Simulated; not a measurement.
## Band offsets of ZnS against Si

Offsets in eV, ZnS less Si, by the potential line-up in superlattices of n layers of Si and m of ZnS; lattices are PBE's; HSE06 edges stand on the PBE line-up; where a layer carries a field, the mean of both interfaces. Materials are held in the type named, stable or not.

Methods: PBE (plane waves to 420 eV, PAW); HSE06 (plane waves to 420 eV, PAW). Geometries and values that name no level are of the first. Scalar-relativistic, without spin–orbit coupling; PBE gaps are too small against experiment. HSE06 ran on meshes of its own (5×4×5); its edges and gaps are taken over the mesh and over extra points off it, mostly where PBE has its edges.

```
type and plane         in-plane lattice  n/m  interfaces  ΔEv PBE  ΔEc PBE  ΔEv HSE06  ΔEc HSE06
---------------------  ----------------  ---  ----------  -------  -------  ---------  ---------
(1) zinc blende (110)           Si -1 %  7/7       plain    -1.37    +0.19      -1.75      +0.46
(2) zinc blende (110)           Si -2 %  7/7       plain      [?]      [?]        [?]        [?]
(3) zinc blende (110)           Si +1 %  7/7       plain    -1.32    -0.01      -1.70      +0.25
(4) zinc blende (110)           Si +2 %  7/7       plain    -1.33    -0.08      -1.71      +0.18
(5) zinc blende (110)           Si +3 %  7/7       plain    -1.34    -0.15      -1.71      +0.11
(6) zinc blende (110)                Si  4/4       plain    -1.35    +0.01      -1.74      +0.27
(7) zinc blende (110)                Si  7/7       plain    -1.31    +0.06      -1.70      +0.31
```

**Question.** What belongs in the gaps?

**Answer.** 
- (2) zinc blende (110), ΔEv PBE: -1.41
- (2) zinc blende (110), ΔEc PBE: +0.36
- (2) zinc blende (110), ΔEv HSE06: -1.79
- (2) zinc blende (110), ΔEc HSE06: +0.63
